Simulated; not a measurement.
# What strain tensor (xx, yy, zz, yz, xz, xy) = (−0.49, −0.38, −2.41, −0.35, −0.35, +0.35) % does to Ti

Take Ti in the hcp (Mg type) structure (space group P6_3/mmc, No. 194; a = 2.939 Å, c = 4.654 Å; relaxed with 0.1 eV smearing) as the base. Axes: x lies along a and z along c of the hexagonal cell.

Modification: strain tensor (xx, yy, zz, yz, xz, xy) = (−0.49, −0.38, −2.41, −0.35, −0.35, +0.35) %, atoms relaxed at fixed cell.

Calculations: unnamed code, PBE, PAW, cutoff 420 eV, no SOC, earlier PAW set. k-mesh 23×23×13 (Γ-centred); smearing 0.1 eV (Fermi–Dirac).

The volume per atom drops by 0.57 Å³ to 16.84 Å³ and the space group goes from P6_3/mmc (No. 194) to P-1 (No. 2). The shortest interatomic distance shrinks by 0.066 Å, from 2.880 Å to 2.814 Å and the energy increases by 8.8 meV/atom. The band gap stays zero and the stress (xx, yy, zz, yz, xz, xy; compression positive) comes out as (3.2, 3.1, 5.5, 0.3, 0.3, -0.2) GPa.

Cost of the whole job for the changed cell (relaxation, final SCF and bands): roughly 4 core-minutes.

Stability against distortions was not tested. All final runs are without spin polarisation.
